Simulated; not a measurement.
Start from YN in the rock salt structure (space group Fm-3m, No. 225; a = 4.856 Å).

It is then changed as follows: an isotropic linear strain of +0.33 %; the atoms relax in the strained cell.

Levels (PAW, earlier PAW set): PBEsol (420 eV, without spin-orbit coupling); r2SCAN (500 eV, no spin-orbit coupling).

The geometry is relaxed with PBEsol.

| Item | Result |
|---|---|
| PBEsol band gap | 0.09 eV |
| PBEsol electron mass | 1.3 mₑ along k, 0.089 mₑ across (at X) |
| PBEsol smallest direct gap | 0.48 eV |

Problem. What does r2SCAN give at this geometry for the band gap, electron mass and smallest direct gap?

Solution. The band gap grows by 0.46 eV to 0.55 eV; the electron mass changes from 1.3 mₑ along k, 0.089 mₑ across (at X) to 1.3 mₑ along k, 0.14 mₑ across (also at X); the smallest direct gap rises by 0.467 eV (0.48 eV → 0.94 eV).

Single points use the geometry relaxed with PBEsol. Effective masses come from finite differences of ±0.01 Å⁻¹. Along k means along the line from Γ to the band edge. Stability against distortions was not tested. The zero or small gap of YN can change with the level of theory.
